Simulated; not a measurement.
**Defect calculation: In vacancy + As vacancy in zinc-blende InAs**

Calculation: PBE, PAW (plane waves to 420 eV). The supercell holds 64 host sites (2×2×2 repeats of a cell of 8 atoms), with a 2×2×2 shifted k-point sampling for the final energies. Sites at the start: the In site; As 2.68 Å away. A cell of this size leaves errors of a few tenths of an eV. PBE closes or nearly closes this host's gap at the zone centre, which the shifted mesh leaves out. On that mesh the neutral defect cell keeps a gap of 0.86 eV, so it holds no carriers in host bands. Spin–orbit coupling is left out, which matters for these heavy elements. Each state is the lowest found from its start.

Formation energies E_f are those of the neutral cell. Chemical conditions: As-rich (Δμ(As) = 0.00 eV, Δμ(In) = -0.48 eV; only phases computed here count, gases as isolated molecules at 0 K); In-rich (Δμ(As) = -0.48 eV, Δμ(In) = 0.00 eV; only phases computed here count, gases as isolated molecules at 0 K). Reference phases: As: rhombohedral As, In: tetragonal indium.

The name describes the start.

```csv
charge,moment (μB),largest move off a lattice site (Å),"E_f, As-rich (eV)","E_f, In-rich (eV)",above the lowest spin state (eV)
0,0.0,0.59,2.93,2.93,0.00
0,not spin-polarised,0.59,2.93,2.93,0.00
```

Starting moments that weren't kept: charge 0 began with 2 μB and ended with 0.0.

All states together cost roughly 8 core-hours.
